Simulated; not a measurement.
ZnS under load (space group I-4m2), PBE with spin-orbit coupling, rigid bands. Condition of this run: uniaxial stress along [001] of -1 GPa (compression positive) (the target of the relaxation). Band gap 2.16 eV, N_c = 2.01e18 cm⁻³ and N_v = 2.96e19 cm⁻³ at 300 K, conductivity masses along y (a = (0.00, 2.66, 2.72) Å; b = (2.66, 0.00, 2.72) Å; c = (2.66, 2.66, 0.00) Å) of 0.188 mₑ (electrons) and 0.739 mₑ (holes). Take k_BT = 0.02585 eV.

Find the intrinsic carrier density and the intrinsic Fermi level.

n_i = √(N_c N_v) exp(−E_g/2k_BT) = 7.71e18 × exp(−41.78) = 5.5e0 cm⁻³. The level lies (k_BT/2) ln(N_v/N_c) = 35 meV from mid-gap (positive towards the conduction band). Each 0.1 eV added to the gap lowers n_i by a factor of 6.9.

What thermal injection velocity √(2k_BT/πm) limits a ballistic channel along the direction named?

1.24e7 cm/s for electrons and 6.26e6 cm/s for holes, a ratio of √(m_h/m_e) = 1.98, for dilute carriers.

A film of it is 8 nm thick, with its normal along the direction named. Estimate the confinement energies in an infinite well.

ħ²π²/(2m t²) = 0.376 eV·nm²/(m/mₑ × t²) gives 31.3 meV for electrons and 7.95 meV for holes, so the gap would widen to about 2.20 eV. Finite barriers and nonparabolic bands lower this, and with several valleys or bands the heaviest mass along the normal sets the lowest level, not this average.

Rigid bands with the computed gap; masses take one relaxation time for all states. Geometry: cell and atoms relaxed with PBEsol.
